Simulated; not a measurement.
## Al on the Si site (Al_Si) in 6H silicon carbide

All values below come from PBE, PAW (plane waves to 420 eV). A supercell of 144 sites (3×2×1 repeats of a cell of 24 atoms) was used; the energies come from a 2×2×1 shifted sampling of its zone. Site at the start: the Si(k2) site. Charged cells carry a point-charge image correction with potential alignment at far atoms. Dielectric constants: PBE linear response of the host. Host gap at this level: 2.01 eV. Finite-size and sampling errors can reach tenths of an eV here. The semilocal functional narrows the gap, so deep levels can fall outside it. Spin–orbit coupling is left out. Each state is the lowest found from its start.

Formation energies E_f are given with the Fermi level at the valence-band maximum. Chemical conditions: C-rich (Δμ(Si) = -0.41 eV, Δμ(Al) = -0.16 eV, bounded by Al4C3 (R-3m); only phases computed here count, gases as isolated molecules at 0 K). Reference phases: Al: fcc Al, Si: silicon.

Charges with a result: +1, 0, −1. Others weren't obtained, and one of them could lie lower, also by skipping a charge.

```tsv
charge	moment (μB)	largest move off a lattice site (Å)	image correction with alignment (eV)	E_f, C-rich (eV)
+1*	not spin-polarised	0.09	–	–
0†	quenched	0.09	0.00	1.46
−1	not spin-polarised	0.09	0.16	1.60
```

* At this level the carrier isn't localised at the defect: at charge +1 holes occupy the valence band. Such a state is shallow or no state of the defect, and this cell gives it no level.

† Not settled in this cell, so no level is given: charge 0: a level filled in part, carriers not clearly localised.

Starting moments that weren't kept: charge 0 began with 1 μB and ended with 0.0.

No other site or start that was run ended lower by more than 0.1 eV.

Flagged in the runs: a doubtful potential alignment, a host whose relaxation on this sampling wasn't shown to rest.
